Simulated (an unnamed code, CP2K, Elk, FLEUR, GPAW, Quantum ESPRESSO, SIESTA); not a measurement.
## Code comparison for SrCl2 (P1, 3 atoms in the cell)

Self-consistent single point.

```
CELL_PARAMETERS angstrom
      0.00000     3.49000     3.49000
      3.49000     0.00000     3.49000
      3.49000     3.49000     0.00000
ATOMIC_POSITIONS crystal
  Sr 0.99730 0.99108 0.00238
  Cl 0.24109 0.25738 0.24815
  Cl 0.76162 0.75154 0.74947
```

All programs got the same cell, k-point mesh and kind of occupations (in the unnamed code's words: kpoints.mp_grid.grid = 4 4 4; scf.occupations.method = fermi_dirac; scf.occupations.width = 0.0037 Ry); potentials, basis and cutoffs are each program's usual ones.

```tsv
code	model	pressure (GPa)	largest force (eV/Å)	gap on the mesh (eV)	k-points	cutoff
GPAW	PBE, GPAW PAW datasets PBE (gpaw-data 1.0.1)	1.05	0.265	5.323	36	550 eV
FLEUR	PBE, all-electron FLAPW (FLEUR), scalar-relativistic valence	–	0.263	5.358	36	Kmax 4 1/bohr
Quantum ESPRESSO	PBE, PseudoDojo standard norm-conserving (PBE) pseudopotentials	1.02	0.261	5.321	36	70 Ry
unnamed code	PBE, default PAW files	1.04	0.262	5.322	36	default
Elk	PBE, all-electron FP-LAPW, Elk's shipped species files, APW+lo basis with extra local orbitals	–	–	5.290	64	rgkmax 7.5
CP2K	PBE, GPW, DZVP-MOLOPT-SR-GTH basis, GTH-PBE potentials (GTH_POTENTIALS)	1.47	0.285	5.265	36	grid 500 Ry
SIESTA	GGA PBE, numerical atomic orbitals DZP, PseudoDojo PBE standard norm-conserving potentials (rewritten from UPF to PSML)	2.14	0.376	5.162	44	grid 400 Ry
```

Size of the force on each atom (eV/Å): Sizes of forces hide their directions.

```json
[
 {"code": "GPAW", "Sr1": "0.216", "Cl2": "0.187", "Cl3": "0.265"},
 {"code": "FLEUR", "Sr1": "0.212", "Cl2": "0.186", "Cl3": "0.263"},
 {"code": "Quantum ESPRESSO", "Sr1": "0.210", "Cl2": "0.185", "Cl3": "0.261"},
 {"code": "unnamed code", "Sr1": "0.210", "Cl2": "0.185", "Cl3": "0.262"},
 {"code": "CP2K", "Sr1": "0.240", "Cl2": "0.199", "Cl3": "0.285"},
 {"code": "SIESTA", "Sr1": "0.376", "Cl2": "0.242", "Cl3": "0.365"}
]
```

A dash marks a value that a program does not give, or that is left out as unsure.

Gaps are read on the mesh.

The spread over the programs that give each value: pressure within 1.12 GPa; largest force within 0.115 eV/Å; gap on the mesh within 0.196 eV.

The starting cell has typed, rounded lattice constants, without a prior relaxation at this level. Its atoms were displaced at random from the sites of space group no. 225.

Task: Why do the programs differ, and what cannot be compared?

Result: Differences of this kind can come from the potentials, where these differ, and from what each basis and cutoff leave unconverged. The zero of total energies and Fermi levels follows the potentials and each program's conventions, so they are not compared here. CP2K and SIESTA use small atom-centred bases, whose incompleteness enters pressures, forces and empty levels differently from a plane-wave cutoff. FLEUR and Elk treat all electrons, but the usual bases taken here (sphere radii, linearisation, local orbitals, empty states) were not tested for convergence, so the values are no reference for the others. The unnamed code's pressure is given at a fixed set of plane waves, as the other plane-wave codes print theirs. The unnamed code's smearing width was typed in Ry to four decimals, so it matches the others to a few per cent. The programs reduce the same mesh by symmetry to different extents, which changes the work and not the result. In the pressure, SIESTA (by 1.10) lies more than 1 GPa from the median of the plane-wave programs. In the gap, SIESTA (by 0.160) lies more than 0.12 eV from the median of the plane-wave programs. In the force vectors, SIESTA (by 0.166) lies more than 0.08 eV/Å from the median of the plane-wave programs.

Left out of this page: ABINIT (with a known weakness of the program).

The unnamed code is a first-principles code.

Keys are those of the unnamed code.
